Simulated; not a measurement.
F on the 1x1 (100) surface of rock-salt MgO (cut with top plane Mg + O), one in a 2x2 cell, energies for each (36.2 Å²). Energies are against ½ F2(g), without zero-point or thermal terms; each row is named by its start.

Host crystal: rock-salt MgO, with a band gap (PBE, scalar-relativistic without spin-orbit coupling).

Calculation: PBE (plane waves to 420 eV, PAW).

Slab: 33 atoms, 6.4 Å thick at the start under the adsorbate (thin: gaps and levels are the slab's own); k 3x3x1, smearing 0.01 eV, dipole-corrected; 16 atoms held, the rest relaxed; each run with such symmetry as its start has; spin-polarised, no spin-orbit, no U, no dispersion correction.

A negative adsorption energy means that the adsorbate is more stable on the surface than in its reference. Heights count from the host atoms within 0.3 Å of the top one. Moments of ungapped slabs depend on the mesh.

| starting site | E_ads (eV) | height (Å) | nearest host atom (Å) | bonded to | change of the vacuum step (eV) | lateral drift (Å) | moment (μB) |
|---|---|---|---|---|---|---|---|
| top O (F held over the O by symmetry) | -0.61 | 1.90 | O 2.04 | none within bonding distance | 1.68 | 0.0 | 1.0 |
| top Mg (F held over the Mg by symmetry) | -0.87 | 2.10 | Mg 1.86 | Mg | 2.88 | 0.0 | 1.0 |
| hollow Mg-Mg-O-O (F held over the hollow by symmetry) | -0.99 | 1.59 | Mg 2.08 | 2 Mg | 1.41 | 0.0 | 1.0 |
| bridge Mg-O (span 2.1 Å) | -1.02 | 1.75 | Mg 1.95 | Mg | 1.58 | 0.0 | 1.0 |
